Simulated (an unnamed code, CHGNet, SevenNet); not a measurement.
# C (R-3m, No. 166, 4 atoms in the cell; start mp-569304; another form than the element's usual one): properties by level of theory

| level (code) | equilibrium lattice constant a (Å) | lattice parameter c (Å) |
|---|---|---|
| CHGNet 0.3.0 | 2.467 | 33.934 |
| SevenNet-0 | 2.468 | 34.737 |
| SevenNet-l3i5 | 2.468 | 35.280 |
| PBE-D3(BJ) (unnamed code) | [?] | 20.891 |

**Question.** Some entries are withheld; supply them.

**Answer.** 
- PBE-D3(BJ) (unnamed code), equilibrium lattice constant a (Å): 2.465

Caveats: the relaxation could not lower the start's symmetry, so the cell can be a saddle point above a distorted one (CHGNet 0.3.0, SevenNet-0, SevenNet-l3i5, PBE-D3(BJ)). The unnamed code's density-functional and Hartree–Fock values are scalar-relativistic unless marked +SOC, with PAW data made under PBE.

The start is a hypothetical stack of flat graphene bilayers with wide empty gaps between them. The three learned potentials, trained on data without dispersion corrections, leave these gaps open, so their c mostly reflects the start and is no equilibrium spacing of graphite. PBE-D3(BJ) closes the gaps, but symmetry holds the layers across them in AA stacking (atoms directly above atoms), while those within a bilayer are stacked AB as in graphite. AA layers sit further apart, so this c isn't that of ordinary graphite either.

The computed numbers hold no vibrational or temperature effects.

A start named mp-… is a Materials Project structure, which need not be a measured phase.
